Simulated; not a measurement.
Start of a relaxation of PtS2 on CaF2-ML (PtS2 octahedral (1T); with F of the lower layer towards S of the upper; CaF2-ML a predicted or substrate-bound sheet, here free; layers strained to one cell):

```yaml
crystal:
  lattice:
    - [3.59184, 0.00000, 0.00000]
    - [-1.79592, 3.11062, 0.00000]
    - [0.00000, 0.00000, 25.46000]
  atoms:
    - { symbol: F, position: [0.66667, 0.33333, 0.35350] }
    - { symbol: Ca, position: [0.00000, 0.00000, 0.39081] }
    - { symbol: F, position: [0.33333, 0.66667, 0.42812] }
    - { symbol: S, position: [0.66667, 0.33333, 0.54988] }
    - { symbol: Pt, position: [0.33333, 0.66667, 0.59819] }
    - { symbol: S, position: [0.00000, 0.00000, 0.64650] }
```

Computed with PBE (plane waves to 420 eV, PAW). Spin–orbit coupling is left out. Its k-point mesh 9×9×1, Fermi–Dirac width 0.01 eV. A dipole correction is on.

Without a dispersion term the force test is met over a range of spacings. Held fixed: the whole cell; free forces relaxed under 0.012 eV/Å.

What does it relax into, and how much energy is released?

The energy falls by 0.008 eV, and the end has space group P3m1, which the start had and the run cannot lower; the largest move of an atom within the cell is 0.243 Å (F1).

```yaml
crystal:
  lattice:
    - [3.59184, 0.00000, 0.00000]
    - [-1.79592, 3.11062, 0.00000]
    - [0.00000, 0.00000, 25.46000]
  atoms:
    - { symbol: F, position: [0.66667, 0.33333, 0.34393] }
    - { symbol: Ca, position: [0.00000, 0.00000, 0.38182] }
    - { symbol: F, position: [0.33333, 0.66667, 0.41973] }
    - { symbol: S, position: [0.66667, 0.33333, 0.55929] }
    - { symbol: Pt, position: [0.33333, 0.66667, 0.60717] }
    - { symbol: S, position: [0.00000, 0.00000, 0.65506] }
```
